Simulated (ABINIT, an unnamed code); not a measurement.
An unnamed-code input for a self-consistent single point of SiTe2 (P-3m1, 3 atoms in the cell) (DFT, PBEsol, plane waves, PAW files made with PBE):

Unnamed-code input:
```yaml
crystal:
  lattice:
    - [3.792109, 0.000000, 0.000000]
    - [-1.896054, 3.284063, 0.000000]
    - [0.000000, 0.000000, 7.063516]
  atoms:
    - { symbol: Si, position: [0.000000, 0.000000, 0.000000] }
    - { symbol: Te, position: [0.333333, 0.666667, 0.773410] }
    - { symbol: Te, position: [0.666667, 0.333333, 0.226590] }
kpoints:
  mp_grid:
    grid: [8, 8, 4]
hamiltonian:
  xc: pbesol
  pseudopotentials:
    paw: { folder: ./paw }
    kind: paw
scf:
  occupations:
    method: gaussian
    width: 0.272
output:
  forces: true
  eigenvalues: true
  stress: true
```

Write the same calculation as an input for ABINIT.

This is the input that was run; spellings and numerical settings could be chosen otherwise.

```
# SiTe2, PseudoDojo nc-sr-04 PBEsol standard
pp_dirpath "./"
pseudos "Si.upf, Te.upf"
acell 3*1.0
rprim
         7.1660477416   -0.0000005413    0.0000000000
        -3.5830234020    6.2059796596    0.0000000000
         0.0000000000    0.0000000000   13.3481107169
natom 3
ntypat 2
znucl 14 52
typat 1 2 2
xcart
         0.0000000000    0.0000000000    0.0000000000
         0.0000003125    4.1373195926   10.3235623096
         3.5830240271    2.0686595257    3.0245484073
ecut 1116 eV
occopt 7
tsmear 0.00999582
nband 24
kptopt 1
ngkpt 8 8 4
nshiftk 1
shiftk 0 0 0
nstep 80
tolvrs 1.0e-11
prtwf 0
prtden 0
prtvol 1
enunit 2
```

Basis, cutoffs, solver keys and any potentials are the target program's own. This input uses DFT, PBEsol, plane waves, norm-conserving pseudopotentials (PseudoDojo nc-sr-04 PBEsol standard).

The starting cell comes from a database of computed structures (which also holds hypothetical and non-ambient phases and stackings), without a prior relaxation at this level. Its lattice was rescaled by a random factor within 2.5 % of one.
